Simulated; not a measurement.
The (111) surface of ScAl3 in its 1x1 cell (cut with top plane 3 Al + Sc, bottom plane 3 Al + Sc), outermost plane spacing 2.37 Å in the ideal cut

The numbers are results of PBE (plane waves to 420 eV, PAW), not measurements.

Set-up: 40 atoms, Al30Sc10, 21.3 Å thick at the start; mesh 8x8x1; 0.1 eV smearing; dipole correction on; all atoms relaxed; symmetry of the start imposed; no spin, no spin-orbit, no U.

The surface energy (mean of both faces) is 1.22 J/m². The surface energy before relaxation is 1.29 J/m². The work function of the top face is 4.28 eV, the energy released by relaxation is 0.24 eV and the cost comes out as around 5 core-minutes (rough).
